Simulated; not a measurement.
Consider the formation energy of B2O3 (P-62c) from the elements. Reaction: 2 B (R-3m) + 3/2 O2 (gas) → B2O3 (P-62c). A negative value means that the right-hand side lies lower. The value is per atom of the solid.

B2O3 (P-62c), 30 atoms in the cell; this is a structure built by hand that this text hasn't matched to a measured one, k-point mesh 6×5×5 on the run's own vectors.
```
CELL_PARAMETERS angstrom
      0.00000     0.00000     6.62676
      8.81930     0.00000     0.00000
     -4.40965     7.63774     0.00000
ATOMIC_POSITIONS crystal
  O  0.25000 0.94964 0.28291
  B  0.25000 0.80552 0.30356
  O  0.25000 0.83652 0.47344
  B  0.25000 0.96905 0.13908
  O  0.25000 0.82997 0.96939
  O  0.25000 0.71709 0.66673
  B  0.25000 0.69644 0.50196
  O  0.25000 0.52656 0.36308
  B  0.25000 0.86092 0.82997
  O  0.25000 0.03061 0.86058
  O  0.25000 0.33327 0.05036
  B  0.25000 0.49804 0.19448
  O  0.25000 0.63692 0.16348
  B  0.25000 0.17003 0.03095
  O  0.25000 0.13942 0.17003
  O  0.75000 0.28291 0.94964
  B  0.75000 0.13908 0.96905
  O  0.75000 0.17003 0.13942
  B  0.75000 0.30356 0.80552
  O  0.75000 0.16348 0.63692
  O  0.75000 0.05036 0.33327
  B  0.75000 0.03095 0.17003
  O  0.75000 0.86058 0.03061
  B  0.75000 0.19448 0.49804
  O  0.75000 0.36308 0.52656
  O  0.75000 0.66673 0.71709
  B  0.75000 0.82997 0.86092
  O  0.75000 0.96939 0.82997
  B  0.75000 0.50196 0.69644
  O  0.75000 0.47344 0.83652
```

B (R-3m), 12 atoms in the cell, k-point mesh 8×8×8 on the run's own vectors. Conventional cell: a = b = 4.8609 Å, c = 12.4623 Å, α = β = 90.00°, γ = 120.00°.

An isolated O2 molecule (triplet) in a box of 11 × 11 × 13 Å.

All numbers come from an electronic-structure code, plane waves with PAW, the program's default PAW set, cutoff 420 eV, 500 eV for r2SCAN. The structures are at rest with PBE+D3(BJ); other levels are single points on them. HSE06 runs on coarser k-point meshes, mended by the PBE difference between the two meshes. Neutral cells; Fermi-Dirac smearing of at most 0.05 eV in the solids, energies taken to zero width. The lattices are those relaxed with PBE+D3(BJ), so at other levels the solids can be strained, which adds to the spread. Larger cells are relaxed from a start prepared with the learned potential CHGNet, on a coarser mesh till forces fall under 0.03 eV/Å, which some starts already meet. A dispersion term (D3(BJ), or D4 for r2SCAN) was computed beside these levels and is taken off wherever the name lacks it. Static lattices, no vibrational contributions. Cells are local rest points, mostly with their start's symmetry.

Task: What value does PBE+D3(BJ) give?

Result: -2.36 eV/atom, for 2 B (R-3m) + 3/2 O2 (gas) → B2O3 (P-62c).

Task: What do the other levels give, and how wide is the spread?

Result: 
```
Functional  value (eV/atom)  less PBE+D3(BJ)
----------  ---------------  ---------------
r2SCAN                -2.51            -0.15
r2SCAN+D4             -2.51            -0.15
HSE06                 -2.48            -0.12
```

The levels shown span 0.15 eV/atom, from r2SCAN (-2.51) to PBE+D3(BJ) (-2.36).
